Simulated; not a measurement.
Consider Rb in the bcc (W type) structure (space group Im-3m, No. 229; a = 5.675 Å; relaxed with 0.1 eV smearing). Axes: x, y, z lie along the cube axes.

Computed with DFT with PBE, PAW potentials and a 420 eV plane-wave cutoff, spin-orbit coupling left out.

One thing is altered: a pure shear with ε_xy = ε_yx = 0.0057; the atoms relax in the strained cell.

Q: How does this affect the stress and energy relative to the base?

A: The stress (xx, yy, zz, yz, xz, xy; compression positive) amounts to (0.0, 0.0, 0.0, 0.0, 0.0, 0.0) GPa; the energy stays essentially unchanged.

Stability against distortions was not tested. The final runs are not spin-polarised.
